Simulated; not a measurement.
```xyz
40
Lattice="0.0007 -6.0957 0.0012 11.9794 -0.0008 -2.9321 -0.0007 -0.0012 5.8228" Properties=species:S:1:pos:R:3 pbc="T T T"
Ga     1.0995     0.0133     4.3784
Al     1.1296    -3.0612     4.3682
Ga     7.0311    -1.5391     2.8898
Ga     7.0223    -4.5608     2.8940
Ga    10.9416     0.0120    -1.4633
Ga    10.9426    -3.0617    -1.4713
Al     4.8725    -1.5418    -0.0186
Ga     4.8749    -4.5580    -0.0034
Ga     7.8444    -0.0069    -0.0916
Ga     7.8623    -3.0433    -0.0970
Ga     1.9255    -1.5362     1.3386
Al     1.9284    -4.5534     1.3884
Ga     4.0678    -0.0076     3.0244
Al     4.0569    -3.0456     2.9694
Ga    10.1219    -1.5305     1.5213
Ga    10.1074    -4.5687     1.5154
O      1.9955     0.0598     0.1825
O      1.9177    -3.1069     0.1503
O      7.9470    -1.5220    -1.3246
O      7.9176    -4.5757    -1.3101
O     10.0597     0.0023     2.7337
O     10.0156    -3.0532     2.7489
O      4.0403    -1.5863     4.2150
O      4.0311    -4.5163     4.1706
O      2.0890     0.0384     2.7574
O      2.1031    -3.0854     2.8251
O      8.0654    -1.5229     1.3108
O      8.0449    -4.5752     1.3082
O      9.9179     0.0026     0.1183
O      9.9100    -3.0524     0.1116
O      3.9241    -1.5905     1.5476
O      3.8597    -4.5085     1.5880
O      5.8521    -0.0535     0.0211
O      5.8970    -2.9959     0.0360
O     11.9683    -1.5242    -1.4086
O     12.0203    -4.5733    -1.4130
O      5.9977    -0.0043     2.8274
O      5.9513    -3.0480     2.8408
O      0.1317    -1.5793     4.3380
O      0.0987    -4.5150     4.3163
```

The mixing enthalpy is taken against the end members in the beta-gallia type (which need not be the stable form of Al2O3), relaxed in the same cell and mesh.

Computed with PBE (plane waves to 420 eV, PAW). Spin–orbit coupling is left out; PBE gaps are too small against experiment. Its k-point mesh 4×2×4, Fermi–Dirac width 0.01 eV.

Task: Give the composition and order of this alloy cell, and its volume, bond lengths, mixing enthalpy and gap.

Result: A 40-atom cell of (Ga,Al)2O3 started in the beta-gallia structure, site fractions Ga 0.750, Al 0.250, short-range order 0.00 in the first shell of the mixed sites (0 is random, a negative value favours unlike neighbours), space group P1 at the end.
- volume per atom: 10.63 Å³
- Ga–O bonds: 1.960 Å on average, from 1.849 to 2.170 (60)
- Al–O bonds: 1.893 Å on average, from 1.780 to 2.062 (20)
- mixing enthalpy per site of the mixed sublattice: 13 meV
- departure of the mean lattice parameter from Vegard's line: under 0.15 %, inside the noise of the relaxations
- PBE gap over the mesh and listed points off it: 2.45 eV
